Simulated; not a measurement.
Surface: Si(100) 2x1 dimer surface, one row of 4 dimers, 5 layers, bottom layer H-capped and fixed, every top atom capped by H; cell 7.7 x 15.3 Å; two neighbouring H replaced by SH; about 5 Å thick over the host's atoms, 24 atoms held; the lower dihydride is canted and the layers over it are shifted sideways by a few tenths of an Å, alike in all states. Computed with PBE-D3(BJ) (plane waves to 420 eV, PAW). Sampling: 2x1x1 k points. The slab states were run without spin polarisation. Slab thickness, cell and mesh are as stated and are not converged limits. No zero-point or entropy terms are included. Each state was relaxed from one prepared geometry.

One BF3 a cell is brought to Si(100)-2x1:H with two SH. Relaxed result near the molecule:

```
atom   x (Å)   y (Å)   z (Å)
-----  -----  ------  ------
H(60)  8.800  12.130   9.017
H(61)  4.595  12.169   9.015
S(62)  4.649   8.143   9.683
H(63)  3.352   8.305  10.100
B(a0)  5.744  10.358  11.262
F(a1)  4.543  10.885  11.480
F(a2)  6.241   9.476  12.118
F(a3)  6.520  10.866  10.309
```

**Question.** What is the adsorption energy against the free BF3 and the slab before, and how much of it is dispersion?

**Answer.** -0.24 eV (negative: bound); the D3 term gives -0.17 eV of it. Its closest contacts to the rest of the cell: F(a3)...H(61) 2.66 Å, F(a1)...H(61) 2.78 Å, F(a3)...H(60) 2.91 Å.
